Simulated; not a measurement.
System: antifluorite Li2Se. Method: PBE0-D3(BJ) (PAW).

Numerical settings: plane-wave cutoff 460 eV, 8×8×8 k mesh, Fermi–Dirac smearing 0.01 eV, scalar-relativistic PAW data made under PBE.

Computed at the level's own relaxed cell.

**Question.** What does this level give for the equilibrium volume per atom, pressure derivative B′ of the bulk modulus and smallest direct gap on the k points sampled?

**Answer.** 
- equilibrium volume per atom = 16.40 Å³/atom
- pressure derivative B′ of the bulk modulus = 3.9
- smallest direct gap on the k points sampled = 5.46 eV

Measured, for comparison: equilibrium volume per atom 18.02 Å³/atom (temperature not stated, not corrected to a static lattice; as tabulated in Syrotyuk et al. (2015), arXiv:1510.06546). Computed (rounded) less measured: equilibrium volume per atom -9.0 %.

Spin–orbit coupling is not included.
